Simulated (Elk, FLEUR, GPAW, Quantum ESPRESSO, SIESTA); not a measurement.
MnO (Fm-3m, 4 atoms in the cell) computed with different codes at matched settings

Self-consistent single point.

```
CELL_PARAMETERS angstrom
      4.39560     2.19780     2.19780
      2.19780     4.39560     2.19780
      2.19780     2.19780     4.39560
ATOMIC_POSITIONS crystal
  Mn 0.00000 0.00000 0.00000
  Mn 0.50000 0.50000 0.50000
  O  0.25000 0.25000 0.25000
  O  0.75000 0.75000 0.75000
```
Moments meant for the start (each program seeds them in its own way; μB, in the order of the atoms Mn Mn O O): 5.0 -5.0 0.0 0.0.

Shared settings, as Quantum ESPRESSO writes them: occupations = smearing; smearing = fd; degauss = 0.000734986 Ry; nspin = 2; K_POINTS = automatic 7 7 7 0 0 0. Potentials and cutoffs stand in the table.

| code | model | gap on the mesh (eV) | cutoff |
|---|---|---|---|
| SIESTA | GGA PBE+U, numerical atomic orbitals DZP, PseudoDojo PBE standard norm-conserving potentials (rewritten from UPF to PSML) | 1.791 | grid 350 Ry |
| Elk | PBE+U, all-electron FP-LAPW, Elk's shipped species files, APW+lo basis with extra local orbitals | 1.623 | rgkmax 7.5 |
| FLEUR | PBE+U, all-electron FLAPW (FLEUR), scalar-relativistic valence | 1.791 | Kmax 4.3 1/bohr |
| GPAW | PBE+U, GPAW PAW datasets PBE (gpaw-data 1.0.1) | 1.782 | 950 eV |
| Quantum ESPRESSO | PBE+U, SSSP 1.1.2 efficiency (PBE) pseudopotentials | 1.645 | 55 Ry |

Hubbard term: atomic; U Mn1-3d 3; U Mn2-3d 3 eV.

Gaps are read on the mesh.

On SIESTA's run: the magnetic order is the one reached from the typed start; others were not searched systematically. With U or open f shells several self-consistent states can exist.

The spread over the programs that give each value: gap on the mesh within 0.168 eV.

SIESTA uses small atom-centred bases, whose incompleteness enters pressures, forces and empty levels differently from a plane-wave cutoff. Elk and FLEUR treat all electrons, but the usual bases taken here (sphere radii, linearisation, local orbitals, empty states) were not tested for convergence, so the values are no reference for the others. The same U acts on different projectors in each program, which moves gaps, moments and pressures.

The starting cell has typed, rounded lattice constants, without a prior relaxation at this level. Its lattice was rescaled by a random factor within 2.5 % of one.

Left out of this page: unnamed code (with a known weakness of the program).
